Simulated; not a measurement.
# Response to strain in Pb

The parent structure is Pb in the fcc (Cu type) structure (space group Fm-3m, No. 225; relaxed with 0.1 eV smearing).

```yaml
crystal:
  lattice:
    - [0.00000, 2.46707, 2.46707]
    - [2.46707, 0.00000, 2.46707]
    - [2.46707, 2.46707, 0.00000]
  atoms:
    - { symbol: Pb, position: [0.00000, 0.00000, 0.00000] }
```

Cartesian axes are those of the cell as printed.

Strains are applied to the cell and any free atomic positions relax; under biaxial strain the out-of-plane vector relaxes too.

Calculations: PBEsol (PAW; 420 eV plane waves; no spin-orbit coupling).

Notes on the quantities. energy relative to the base: free energy F.

```json
[
 {"biaxial strain, plane normal [111], relaxed out of plane (%)": "-2.5", "energy relative to the base (meV/atom)": "10.1"},
 {"biaxial strain, plane normal [111], relaxed out of plane (%)": "-2.08", "energy relative to the base (meV/atom)": "6.9"},
 {"biaxial strain, plane normal [111], relaxed out of plane (%)": "-1.67", "energy relative to the base (meV/atom)": "4.3"},
 {"biaxial strain, plane normal [111], relaxed out of plane (%)": "-1.25", "energy relative to the base (meV/atom)": "?"},
 {"biaxial strain, plane normal [111], relaxed out of plane (%)": "-0.83", "energy relative to the base (meV/atom)": "1.0"},
 {"biaxial strain, plane normal [111], relaxed out of plane (%)": "-0.42", "energy relative to the base (meV/atom)": "0.3"},
 {"biaxial strain, plane normal [111], relaxed out of plane (%)": "0", "energy relative to the base (meV/atom)": "0.0"}
]
```

Question: Fit ΔE = Aε² + Bε³ (ε in %) to the rows shown and predict the withheld row.

Answer: Least squares on the printed values gives A = 1.42 and B = -0.080 meV/atom (largest residual 0.0 meV/atom); this predicts 2.4 meV/atom, and the run gives 2.4 meV/atom, in agreement.

No phonon test of stability was made.
